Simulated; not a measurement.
Fault energy along a straight shift: fcc Pt, (100) plane

A periodic column of 7 atoms of fcc Pt, 13.9 Å high, is shifted on one (100) plane along ½⟨110⟩ by a part s of the full lattice translation (2.81 Å), which needn't be a system on which this crystal slips. Atoms relax along the normal alone. The height of the cell is held, which stores elastic energy in the column and can raise γ by a tenth or more near the midpoint. γ counts from the perfect crystal, is rounded to 10 mJ/m² and is symmetric about s = 0.5. Two Fourier terms, γ = A·sin²(πs) + B·sin²(2πs), make γ/x = (A + 4B) - 4B·x a line in x = sin²(πs), since sin²(2πs) = 4x(1 - x). All values below come from PBE (plane waves to 420 eV, PAW). All rows share a 15×15×3 k mesh and Fermi-Dirac smearing of 0.1 eV (energies taken to zero smearing), without spin polarisation or spin-orbit coupling. Tilting the cell moves the k points along the normal.

```csv
s,x,γ/x (J/m²),γ (mJ/m²)
0.10,0.095,1.47,140
0.16,0.232,1.25,290
0.22,0.406,1.03,420
0.28,0.594,0.88,520
0.34,0.768,0.76,580
0.50,1.000,?,?
```

The 5 complete rows are fitted with a straight line, γ/x against x. With u = x - 0.42, the rows have u = -0.32500, -0.18800, -0.01400, 0.17400, 0.34800. Means: u -0.0010000, γ/x 1.078. About the means, the sum of products is -0.30418 and the sum of squares of u is 0.29254; the slope is their ratio. Least squares gives γ/x = 1.077 - 1.040·u. Residuals (row less fit): 0.055, -0.023, -0.062, -0.016, 0.045; standard error 0.057 (degrees of freedom: 3). The slope is -4B, so B = 0.26 J/m².

Predict the withheld γ/x at x = 1.000 from the fit, and compare with the calculation.

u = 0.58000, so γ/x = 1.077 - 1.040 × 0.58000 = 0.474 J/m². The calculation gives 0.62 J/m², 0.146 J/m² above the prediction (17.2 % of the range of γ/x in the table). The row lies outside the fitted rows, so this is an extrapolation.

A run at s = 0.41 isn't shown. The withheld row is the midpoint of the path, where γ/x = γ = A; a path off this straight line can cost less. Only series are tabulated that rise all the way to the midpoint and whose fitted rows scatter about the line by under 15 % of the table's range (standard error). Where residuals curve, a third Fourier term may be missing.

Each row is one calculation, so residuals can be the form's limits or numerical noise.
